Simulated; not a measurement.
We look at the energy of the planar defects of cell A: its excess over the perfect crystal divided by two times its cross-section, so a mean of the two. Reaction: 36 TiN (rock salt) → cell A.

Cell A: a periodic cell of TiN (rock salt, Fm-3m) with two planar defects parallel to (221), composition Ti36N36, 27.1 Å² in cross-section and 26.7 Å long, its in-plane vectors held at the host's; metallic (partly filled levels) with PBE; spin state with PBE: run without spin, k-point mesh 7×3×1.
```
CELL_PARAMETERS angstrom
      3.00310     0.00000     0.00000
      0.00000     9.00931     0.00000
      0.00000     0.00000    26.71821
ATOMIC_POSITIONS crystal
  Ti 0.00000 0.01311 0.02061
  Ti 0.00000 0.69917 0.17673
  Ti 0.00000 0.25284 0.23010
  Ti 0.00000 0.91911 0.38866
  Ti 0.00000 0.47282 0.43725
  N  0.50000 0.52425 0.01981
  N  0.50000 0.08682 0.07030
  N  0.50000 0.75307 0.22983
  N  0.50000 0.30908 0.28328
  N  0.50000 0.97306 0.43985
  Ti 0.50000 0.86424 0.09726
  Ti 0.50000 0.42003 0.15025
  Ti 0.50000 0.64493 0.36321
  Ti 0.50000 0.18850 0.41780
  N  0.00000 0.80995 0.04475
  N  0.00000 0.36408 0.09685
  N  0.00000 0.58650 0.30918
  N  0.00000 0.14153 0.36293
  Ti 0.50000 0.31424 0.04889
  Ti 0.50000 0.97695 0.20390
  Ti 0.50000 0.53120 0.25670
  Ti 0.50000 0.08575 0.30992
  Ti 0.50000 0.77509 0.46643
  N  0.00000 0.92017 0.15123
  N  0.00000 0.47533 0.20344
  N  0.00000 0.03142 0.25677
  N  0.00000 0.69799 0.41691
  N  0.00000 0.26147 0.46761
  Ti 0.00000 0.59763 0.07054
  Ti 0.00000 0.13977 0.12341
  Ti 0.00000 0.80786 0.28247
  Ti 0.00000 0.36439 0.33657
  N  0.50000 0.64340 0.12406
  N  0.50000 0.19824 0.17735
  N  0.50000 0.86449 0.33502
  N  0.50000 0.42045 0.38960
  Ti 0.50000 0.28689 0.52061
  Ti 0.50000 0.60083 0.67673
  Ti 0.50000 0.04716 0.73010
  Ti 0.50000 0.38089 0.88866
  Ti 0.50000 0.82718 0.93725
  N  0.00000 0.77575 0.51981
  N  0.00000 0.21318 0.57030
  N  0.00000 0.54693 0.72983
  N  0.00000 0.99092 0.78328
  N  0.00000 0.32694 0.93985
  Ti 0.00000 0.43576 0.59726
  Ti 0.00000 0.87997 0.65025
  Ti 0.00000 0.65507 0.86321
  Ti 0.00000 0.11150 0.91780
  N  0.50000 0.49005 0.54475
  N  0.50000 0.93592 0.59685
  N  0.50000 0.71350 0.80918
  N  0.50000 0.15847 0.86293
  Ti 0.00000 0.98576 0.54889
  Ti 0.00000 0.32305 0.70390
  Ti 0.00000 0.76880 0.75670
  Ti 0.00000 0.21425 0.80992
  Ti 0.00000 0.52491 0.96643
  N  0.50000 0.37983 0.65123
  N  0.50000 0.82467 0.70344
  N  0.50000 0.26858 0.75677
  N  0.50000 0.60201 0.91691
  N  0.50000 0.03853 0.96761
  Ti 0.50000 0.70237 0.57054
  Ti 0.50000 0.16023 0.62341
  Ti 0.50000 0.49214 0.78247
  Ti 0.50000 0.93561 0.83657
  N  0.00000 0.65660 0.62406
  N  0.00000 0.10176 0.67735
  N  0.00000 0.43551 0.83502
  N  0.00000 0.87955 0.88960
```

Reference: TiN (rock salt, Fm-3m), 2 atoms in the cell, the relaxed perfect crystal repeated, atoms not moved again; metallic (partly filled levels) with PBE; spin state with PBE: run without spin, k-point mesh 7×3×30 on the run's own vectors.

Plane-wave PAW calculations with the program, its default PAW set, cutoff 420 eV, 500 eV for r2SCAN. The structures are at rest with PBE, within the held lattices; other levels are single points on them. Neutral cells; Fermi-Dirac smearing of at most 0.05 eV in the solids, energies taken to zero width. The lattices are those relaxed with PBE, so at other levels the solids can be strained, which adds to the spread. Larger cells are relaxed from a start prepared with the learned potential CHGNet, on a coarser mesh till forces fall under 0.03 eV/Å, which some starts already meet. A dispersion term (D3(BJ), or D4 for r2SCAN) was computed beside these levels and is taken off wherever the name lacks it. The PAW files were made for PBE and serve at the other functionals too. Space groups of crystals are read within 0.01 Å. Nuclei at rest; no vibrational terms. No structure search was made; lower ones may exist. No correction for cell size. The meshes may leave some tens of mJ/m² unsettled. Cell A has symmetry Pmn2₁ within 0.02 Å and got no random move, so less symmetric positions, which may lie lower, weren't tried. Values are rounded to 10 mJ/m².

What value does PBE give?

2160 mJ/m², for 36 TiN (rock salt) → cell A.

What do the other levels give, and how wide is the spread?


```tsv
Level	value (mJ/m²)	less PBE
r2SCAN	2390	230
```

The levels shown span 230 mJ/m², from PBE (2160) to r2SCAN (2390).
